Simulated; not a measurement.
Take Mo in the bcc (W type) structure (space group Im-3m, No. 229; a = 3.161 Å; relaxed with 0.1 eV smearing) as the base. Axes: x, y, z lie along the cube axes.

All numbers come from plane-wave PAW DFT at the PBE level (unnamed code 420 eV), no SOC.

Base values:

| Quantity | Value |
|---|---|
| Pressure | 0.0 GPa |
| Shortest interatomic distance | 2.738 Å |

It is then changed as follows: uniaxial strain ε_zz = +0.50 %, all other strain components held at zero; the atoms relax in the strained cell.

### Question
What happens to the energy relative to the base?

### Answer
The energy increases by 0.6 meV/atom.

### Question
What happens to the pressure?

### Answer
The pressure (mean of the normal stresses, compression positive) goes from zero to -1.3 GPa.

### Question
What does the calculation give for the shortest interatomic distance after the change?

### Answer
The shortest interatomic distance increases by 0.0046 Å (2.738 Å → 2.742 Å).

No phonon test of stability was made. All final runs are without spin polarisation.
